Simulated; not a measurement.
The reference is MoSi2 (space group I4/mmm, No. 139; a = 3.2169 Å, c = 7.8730 Å).

Structures relaxed with PBE, PAW, 420 eV (scalar-relativistic without spin-orbit coupling).

Base:

Simulated powder pattern, Co Kα, λ = 1.79026 Å (kinematic, ideal powder, no thermal factors, no anomalous dispersion; the 8 strongest lines at most, above 2 %, up to 2θ = 90°):

```json
[
 {"2θ (°)": "26.29", "I/Imax (%)": "33", "hkl": "(002)"},
 {"2θ (°)": "34.99", "I/Imax (%)": "61", "hkl": "(101)"},
 {"2θ (°)": "46.35", "I/Imax (%)": "71", "hkl": "(110)"},
 {"2θ (°)": "52.23", "I/Imax (%)": "100", "hkl": "(103)"},
 {"2θ (°)": "54.06", "I/Imax (%)": "19", "hkl": "(112)"},
 {"2θ (°)": "67.63", "I/Imax (%)": "23", "hkl": "(200)"},
 {"2θ (°)": "73.91", "I/Imax (%)": "7.5", "hkl": "(202)"},
 {"2θ (°)": "78.47", "I/Imax (%)": "12", "hkl": "(211)"}
]
```

After one change:

Simulated powder pattern, Co Kα, λ = 1.79026 Å (kinematic, ideal powder, no thermal factors, no anomalous dispersion; the 12 strongest lines at most, above 2 %, up to 2θ = 90°):

| 2θ (°) | I/Imax (%) |
|---|---|
| 27.54 | 45 |
| 34.54 | 100 |
| 45.25 | 59 |
| 53.33 | 73 |
| 53.79 | 32 |
| 56.85 | 6.4 |
| 65.91 | 20 |
| 72.85 | 14 |
| 75.47 | 12 |
| 76.59 | 24 |
| 81.72 | 11 |
| 89.70 | 39 |

### Question
What was done to the base?
A. Si → Pb
B. Mo → Bi
C. Mo → Nb
D. Mo → Os

### Answer
D, Mo → Os. Its volume per atom is 13.58 Å³ against 13.58 Å³, and its space group is I4/mmm (No. 139).

A substituted structure can be a hypothetical phase: it was relaxed in the symmetry of its start and not tested for stability. Run without spin polarisation: OsSi2, MoPb2, BiSi2 (odd electron count) and NbSi2 (odd electron count).
